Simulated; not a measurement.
For rock-salt CsCl (model structure), LDA (PAW) gives:

| Property | Result |
|---|---|
| equilibrium lattice constant a | 6.738 Å |
| formation enthalpy | -2.146 eV/atom |

What does r²SCAN (PAW) give for the same quantities?


- lattice constant a: 7.007 Å (rises by 4.0 %)
- formation enthalpy: -2.244 eV/atom (moves by -0.098 eV/atom)

Changes are worked out from the printed values.

Unless a cell is named, each level is at its own relaxed cell (LDA 38.23, r²SCAN 42.99 Å³/atom).

The program's density-functional and Hartree–Fock values are scalar-relativistic unless marked +SOC, with PAW data made under PBE.

A model structure was made by putting elements into a prototype or built by hand; it is no filed structure, need not be a known phase, and can be a saddle point held by its symmetry.
